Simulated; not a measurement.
MoSi2: stress against strain

MoSi2 (MoSi2 type, I4/mmm, 13.581 Å³/atom and stress up to 0.01 GPa in the relaxed cell, c along z) under a strain ε along a (axis x), the other axes held. PBE in a plane-wave DFT program (PAW, default set), 420 eV, 25×25×25 Γ-centred mesh, Fermi-Dirac smearing 0.10 eV; ions are relaxed, or left where forces stay under 0.02 eV/Å, within the symmetry of each cell. Stress is positive for a compressed cell.

Here s stands for strain and y for stress xx.

| strain (%) | stress xx (GPa) |
|---|---|
| -3.00 | ? |
| -1.50 | 6.09 |
| -1.00 | 4.01 |
| -0.50 | 1.98 |
| 0.00 | 0.00 |
| 0.50 | -1.92 |
| 1.00 | -3.79 |
| 1.50 | -5.61 |

The 7 complete rows are fitted with a straight line, y against s. Means: s 0, y 0.109. About the means, the sum of products is -27.300 and the sum of squares of s is 7.0000; the slope is their ratio. Least squares gives y = 0.109 - 3.9000·s. Residuals (row less fit): 0.131, 0.001, -0.079, -0.109, -0.079, 0.001, 0.131; standard error 0.108 (degrees of freedom: 5). The slope gives the elastic constant C11 = about 390 GPa.

Problem. What does the fit predict for y at s = -3.00, and how far is the calculated value from it?

Solution. y = 0.109 - 3.9000 × (-3.0) = 11.809 GPa. The calculation gives 12.66 GPa, 0.851 GPa above the prediction (4.7 % of the range of y in the table). The row lies outside the fitted rows, so this is an extrapolation. From the scatter of the fitted rows alone, a prediction at this place has a standard error of 0.169 GPa, so the miss is 5.0 times that.

A polynomial of degree 2 through the 12 other runs of the series gives 12.66 there, so most of the miss is curvature that the fit leaves out. In a metal these values are sensitive to mesh and smearing; energies are taken to zero smearing, stresses follow the free energy. Rows are the converged runs of the series near zero and its far end; series whose fitted rows scatter by over a few per cent of the range, as at a crossing or softening among them, aren't shown in this form, nor equations of state whose B0' disagrees with the runs' pressures. Most that stay on the fit to the last digits aren't either.
